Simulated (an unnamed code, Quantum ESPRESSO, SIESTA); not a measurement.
## Code comparison for PbF4 (P1, 5 atoms in the cell)

Self-consistent single point, at a second geometry (atoms moved at random). First geometry:

```
PbF4
1.0
   -2.17509     2.17509     3.98494
    2.17509    -2.17509     3.98494
    2.17509     2.17509    -3.98494
Pb F
1 4
Direct
  0.00000   0.00000   0.00000
  0.74815   0.74815   0.00000
  0.25185   0.25185   0.00000
  0.50000   0.00000   0.50000
  0.00000   0.50000   0.50000
```

Second geometry:
```yaml
crystal:
  lattice:
    - [-2.17509, 2.17509, 3.98494]
    - [2.17509, -2.17509, 3.98494]
    - [2.17509, 2.17509, -3.98494]
  atoms:
    - { symbol: Pb, position: [0.00367, 0.99796, 0.00195] }
    - { symbol: F, position: [0.75089, 0.75926, 0.01070] }
    - { symbol: F, position: [0.25435, 0.23494, 0.98946] }
    - { symbol: F, position: [0.49577, 0.00513, 0.49572] }
    - { symbol: F, position: [0.99533, 0.50271, 0.50216] }
```

Shared settings, as the unnamed code writes them: kpoints.mp_grid.grid = 6 6 6; scf.occupations.method = fixed. Potentials and cutoffs stand in the table.

```csv
code,model,ΔF from the first geometry (meV/atom),pressure (GPa),largest force (eV/Å),gap on the mesh (eV),cutoff
SIESTA,"GGA PBEsol, numerical atomic orbitals DZP, PseudoDojo PBEsol standard norm-conserving potentials (rewritten from UPF to PSML)",4.5,-1.43,0.583,1.636,grid 350 Ry
Quantum ESPRESSO,"PBEsol, GBRV 1.5 ultrasoft (PBESOL) pseudopotentials",1.1,-2.78,0.466,1.843,40 Ry
unnamed code,"PBEsol, PAW files made with PBE",1.4,-2.32,0.475,1.869,default
```

Size of the force on each atom (eV/Å): Sizes of forces hide their directions.

```tsv
code	Pb1	F2	F3	F4	F5
SIESTA	0.542	0.155	0.200	0.583	0.375
Quantum ESPRESSO	0.418	0.460	0.463	0.466	0.298
unnamed code	0.426	0.418	0.423	0.475	0.304
```

Gaps are read on the mesh.

On the unnamed code's run: spin-orbit coupling is off.

The spread over the programs that give each value: ΔF from the first geometry within 3.4 meV/atom; pressure within 1.35 GPa; largest force within 0.117 eV/Å; gap on the mesh within 0.233 eV.

SIESTA uses small atom-centred bases, whose incompleteness enters pressures, forces and empty levels differently from a plane-wave cutoff. The unnamed code's pressure is given at a fixed set of plane waves, as the other plane-wave codes print theirs; with its correction for the finite basis it is -1.91 GPa (the shift of 0.41 GPa shows how far the cutoff is from converged). In the pressure, SIESTA (by 1.12) lies more than 1 GPa from the median of the plane-wave programs. In the gap, SIESTA (by 0.220) lies more than 0.12 eV from the median of the plane-wave programs. In the force vectors, SIESTA (by 0.582) lies more than 0.08 eV/Å from the median of the plane-wave programs.

The starting cell comes from a database of computed structures (which also holds hypothetical and non-ambient phases and stackings), without a prior relaxation at this level. Its lattice was rescaled by a random factor within 2.5 % of one. For this run, on top of that: atoms moved at random.

Left out of this page: CP2K (unsound by tests on forces, stress, charge or solver warnings).

Keys are those of the unnamed code.
